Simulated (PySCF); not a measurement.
**Several settings converged on zinc-blende BN (2 atoms in the cell, one moved off its site, which lowers the symmetry to R3m)**

```yaml
crystal:
  lattice:
    - [0.00000, 1.79846, 1.79846]
    - [1.79846, 0.00000, 1.79846]
    - [1.79846, 1.79846, 0.00000]
  atoms:
    - { symbol: B, position: [0.00803, 0.00803, 0.00803] }
    - { symbol: N, position: [0.25000, 0.25000, 0.25000] }
```

Base method: PySCF with PBE, Gaussian basis gth-dzvp, GTH pseudopotentials gth-pbe, FFT density fitting with multigrid.

Base settings: cell.basis = gth-dzvp; cell.pseudo = gth-pbe; cell.ke_cutoff = 120 Ha; make_kpts mesh = 4 4 4; mf.xc = PBE; smearing.sigma = 0.000734986 Ha; smearing.method = fermi; cell.precision = 1e-06; solver class = KRKS; density fitting = multigrid_numint.

Core times come from one kind of shared machine, to one figure; runs under 30 s give none.

**The k-point mesh**

The second cell is the first with its lattice scaled by 0.98.

Only quantities that move along the ladder and can be compared are tabulated.

| kmesh | free energy less the last step's (meV/atom) | energy of the compressed cell less the first (meV/atom) |
|---|---|---|
| 3 3 3 | 195.03 | 65.96 |
| 4 4 4 | 38.91 | 58.85 |
| 5 5 5 | 8.88 | 57.65 |
| 6 6 6 | 2.16 | 57.31 |
| 7 7 7 | 0.46 | 57.21 |
| 8 8 8 | 0.00 | 57.18 |

Coarsest kmesh that holds the energy of the compressed cell less the first within 0.2 meV/atom of the last step, with all finer ones: 6 6 6; the step before is off by 0.47 meV/atom.

Coarsest kmesh that holds the free energy within 5 meV/atom of the last step, with all finer ones: 6 6 6; the step before is off by 8.9 meV/atom.

The energy difference between the two cells stays within 1 meV/atom of the last step's from 5 5 5 on, the total only from 7 7 7 on: much of the error is common to both cells and cancels.

**Shifted k-point meshes**

Moved along: scaled_center, which shifts each mesh by half its spacing along all three reciprocal axes.

Only quantities that move along the ladder and can be compared are tabulated.

```csv
kmesh,free energy less the last step's (meV/atom),core time / last (rough)
3 3 3,7.10,–
4 4 4,1.71,–
5 5 5,0.44,0.2
6 6 6,0.10,0.4
7 7 7,0.02,0.7
8 8 8,0.00,1
```

Coarsest kmesh that holds the free energy within 1 meV/atom of the last step, with all finer ones: 5 5 5, at about 0.2 of the last step's time; the step before is off by 1.7 meV/atom.

**The width of Fermi-Dirac smearing**

The mesh stays at the base's, so the ladder's end is converged at best in this setting alone.

BN is an insulator, so once the width is small against the gap, narrowing it further changes nothing here.

Only quantities that move along the ladder and can be compared are tabulated.

| smearing.sigma | free energy less the last step's (meV/atom) | energy extrapolated to zero width less the last step's (meV/atom) |
|---|---|---|
| 0.0367493 Ha | -25.62 | 31.53 |
| 0.0183747 Ha | -0.78 | 1.51 |
| 0.00734986 Ha | 0.00 | 0.00 |
| 0.00367493 Ha | 0.00 | 0.00 |

Widest smearing.sigma that holds the energy extrapolated to zero width within 1 meV/atom of the last step, with all finer ones: 0.00734986 Ha; the step before is off by 1.5 meV/atom.

Widest smearing.sigma that holds the free energy within 1 meV/atom of the last step, with all finer ones: 0.0183747 Ha; the step before is off by 26 meV/atom.

On the base run: the starting cell has typed, rounded lattice constants, without a prior relaxation at this level. Its lattice was rescaled by up to half a per cent. One atom was moved a little off its site on purpose. Values carry the incompleteness of an atom-centred basis. A gap is left out here, as mesh or smearing make it unsure.
